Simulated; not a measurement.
Base system: PbTe in the rock salt structure (space group Fm-3m, No. 225; a = 6.442 Å).

One thing is altered: S takes the place of Te on all its sites, then cell and atoms are relaxed.

Levels (PAW): PBEsol (420 eV, no spin-orbit coupling); r2SCAN (500 eV, scalar-relativistic without spin-orbit coupling).

The geometry is relaxed with PBEsol.

* **PBEsol hole mass**: 0.076 mₑ along k, 0.11 mₑ across (at L)
* **PBEsol electron mass**: 0.071 mₑ along k, 0.15 mₑ across* **PBEsol band gap**: 0.19 eV
* **PBEsol pressure**: 0.0 kbar

What does r2SCAN give at this geometry for the hole mass, electron mass, band gap and pressure?

The hole mass becomes 0.18 mₑ along k, 0.11 mₑ across (at L) (PBEsol: 0.076 mₑ along k, 0.11 mₑ across (at L)); the electron mass changes from 0.071 mₑ along k, 0.15 mₑ across to 0.15 mₑ along k, 0.17 mₑ across (at L); the band gap goes up by 0.36 eV (0.19 eV → 0.55 eV); the pressure goes from zero to 22.7 kbar.

Single points use the geometry relaxed with PBEsol. Their cutoffs differ, which shifts pressures a little. Spin-orbit coupling, missing from the scalar runs, can matter with Pb. Effective masses come from finite differences of ±0.01 Å⁻¹. Along k means along the line from Γ to the band edge. Stability against distortions was not tested. The zero or small gap of PbS can change with the level of theory.
